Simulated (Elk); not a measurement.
Several settings converged on Sn (Imma, 2 atoms in the cell)

```yaml
crystal:
  lattice:
    - [-2.92374, 2.92374, 1.59477]
    - [2.92374, -2.92374, 1.59477]
    - [2.92374, 2.92374, -1.59477]
  atoms:
    - { symbol: Sn, position: [0.26568, 0.76568, 0.50000] }
    - { symbol: Sn, position: [0.00000, 0.00000, 0.00000] }
```

Base method: PBE, all-electron FP-LAPW, Elk's shipped species files, APW+lo basis with extra local orbitals (Elk 10.2.4).

Base settings: xctype = 20; rgkmax = 8; swidth = 0.00367493 Ha; ngridk = 4 4 4; gmaxvr = 14 1/bohr; nxlo = 2; lorbcnd = true; lmaxi = 3; maxscl = 100.

**The density cutoff**

The second cell is the first with its lattice scaled by 0.98.

The mesh stays at the base's, so the ladder's end is converged at best in this setting alone.

Only quantities that move along the ladder and can be compared are tabulated.

| gmaxvr | free energy less the last step's (meV/atom) | energy of the compressed cell less the first (meV/atom) |
|---|---|---|
| 5.3 1/bohr | -2.79 | 45.65 |
| 6.2 1/bohr | -2.81 | 45.69 |
| 6.9 1/bohr | -2.45 | 45.82 |
| 7.5 1/bohr | -1.52 | 45.93 |
| 8.7 1/bohr | -0.97 | 45.90 |
| 9.7 1/bohr | -1.03 | 45.94 |
| 10.7 1/bohr | -0.64 | 45.97 |
| 12.3 1/bohr | -0.30 | 45.98 |
| 14 1/bohr | 0.00 | 46.02 |

Coarsest gmaxvr that holds the free energy within 2 meV/atom of the last step, with all finer ones: 7.5 1/bohr; the step before is off by 2.5 meV/atom.

The energy difference between the two cells stays within 1 meV/atom of the last step's on every row, the total only from 10.7 1/bohr on: much of the error is common to both cells and cancels.

Elk raises any gmaxvr below twice the plane-wave cutoff (rgkmax over the sphere radius) to that bound. The row labelled 5.3 1/bohr therefore ran at a higher cutoff than it names, and the 6.2 1/bohr row may have too. Their close agreement says nothing about convergence: both lie about 2.8 meV/atom from the last step.

**The setting lmaxapw**

The mesh stays at the base's, so the ladder's end is converged at best in this setting alone.

Only quantities that move along the ladder and can be compared are tabulated.

| lmaxapw | free energy less the last step's (meV/atom) |
|---|---|
| 6 | -6.69 |
| 7 | -3.47 |
| 9 | -0.44 |
| 10 | -0.10 |
| 12 | 0.00 |
| 14 | 0.00 |

Coarsest lmaxapw that holds the free energy within 0.5 meV/atom of the last step, with all finer ones: 9; the step before is off by 3.5 meV/atom.

On the base run: the starting cell has typed, rounded lattice constants, without a prior relaxation at this level. Its lattice was rescaled by up to half a per cent. One atom was moved a little off its site on purpose. Values depend on the basis (sphere radii, cutoffs, local orbitals), which need not be converged. Without a gap this mesh is coarse (it stands for a supercell whose shortest vector is 13 Å).

Left out of this page: 1 run of the series outside the window shown, repeating another row's setting, or not comparable.
